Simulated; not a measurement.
Given:

```
CELL_PARAMETERS angstrom
      0.00000     2.58708     2.58708
      2.58708     0.00000     2.58708
      2.58708     2.58708     0.00000
ATOMIC_POSITIONS crystal
  Se 0.75000 0.75000 0.75000
  Be 0.00000 0.00000 0.00000
```

No spin polarisation.

A single point on BeSe with a change (pressure −2 GPa), its geometry relaxed with PBEsol.

The values are results of DFT with r2SCAN, PAW potentials and a 500 eV plane-wave cutoff, spin-orbit coupling left out, not measurements. Settings: 11×11×11 k-points, 0.05 eV Fermi–Dirac smearing.

**Question.** Predict the hole mass and band gap.

**Answer.** The hole mass (degenerate bands, along [100]) is 0.25, 0.48, 0.48 mₑ (at Γ) and the band gap is 3.14 eV.

Single points use the geometry relaxed with PBEsol. Load acts through the strain it causes; cell and atoms are relaxed under it. Effective masses come from finite differences of ±0.01 Å⁻¹. Whether these cells are dynamically stable was not tested. The cell was made from BeSe in the zinc blende structure (space group F-43m, No. 216) by this change: pressure −2 GPa.
